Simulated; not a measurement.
Relaxed 64-atom cells of (Si,Sn) in the diamond type, of low symmetry and with atoms placed at random, so that small cells keep some chance short-range order, with the end members in the same type and cell. Here −b is the interaction parameter Ω of a regular solution. Left out are ordered and sheared cells and those that changed their type; one cell stands for each fraction.

These are PBE (plane waves to 420 eV, PAW) values and carry that method's errors. No spin–orbit coupling.

| cell | fraction of Sn | mixing enthalpy (meV a mixed site) |
|---|---|---|
| Si | 0 | 0 |
| SnSi7 | 0.1250 | 65 |
| SnSi3 | 0.2500 | 114 |
| SnSi | 0.5000 | withheld |
| Sn | 1 | 0 |

Task: Fit y = y0 + (y1 − y0) x − b x (1 − x), with y0 and y1 the end rows to the rows shown by least squares, with x the second column and y the third, and predict the withheld row.

Result: The fit gives b = -605, with a root-mean-square miss of 0.6 on the rows shown. At x = 0.5000 it predicts 151; the run gives 135, a miss of +16. This need not be a failure of the regular solution: by chance the withheld cell has more unlike nearest neighbours than a truly random alloy (short-range order parameter −0.16 in the first shell), and the energy depends on the arrangement as well as on the fraction.
